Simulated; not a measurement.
Si (diamond structure), cut as (100) film, 7 layers, dihydride; geometry relaxed with PBE. The relaxation kept the symmetry of its start, so a lower minimum of less symmetry isn't excluded. The in-plane lattice is held at the bulk value. With PBE run with an electronic-structure code the gap on the k-mesh of the run is 1.47 eV. k-points: Γ-centred 7×7×1 mesh; occupations: Fermi-Dirac, 0.020 eV; spin polarisation not allowed. Spin-orbit coupling is left out.

What gap does HSE06 give on the same geometry and mesh?

2.09 eV, wider by 0.62 eV.
